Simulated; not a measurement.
**A computed series for TiSi2: response to strain**

The parent structure is TiSi$_{2}$ (space group Cmcm, No. 63; a = 3.5461 Å, b = 13.5634 Å, c = 3.5798 Å). Axes: x, y, z lie along a, b, c of the conventional cell.

Strains are applied to the cell and any free atomic positions relax; under biaxial strain the out-of-plane vector relaxes too.

Method: DFT with PBE, PAW potentials and a 420 eV plane-wave cutoff, no spin-orbit coupling.

Notes on the quantities. pressure: mean of the normal stresses, compression positive.

```json
[
 {"case": "base", "space group": "Cmcm (No. 63)", "volume per atom": "14.35 Å³", "pressure": "0.0 GPa"},
 {"case": "biaxial strain +1.06 %, plane normal [001], relaxed out of plane", "space group": "Cmcm (No. 63)", "volume per atom": "14.57 Å³", "pressure": "-1.7 GPa"},
 {"case": "uniaxial strain ε_xx = +4.78 %", "space group": "Cmcm (No. 63)", "volume per atom": "15.03 Å³", "pressure": "(withheld)"},
 {"case": "tensor shear ε_yz = −0.83 %", "space group": "C2/m (No. 12)", "volume per atom": "14.35 Å³", "pressure": "0.0 GPa"}
]
```

### Question
What belongs in the blanks?

### Answer

- uniaxial strain ε_xx = +4.78 %, pressure: -5.8 GPa

Without a gap, meshes like the base's 14×14×13 leave anisotropic stresses uncertain by several tenths of a GPa, and small strain energies with them. Whether these cells are dynamically stable was not tested. All final runs are without spin polarisation.
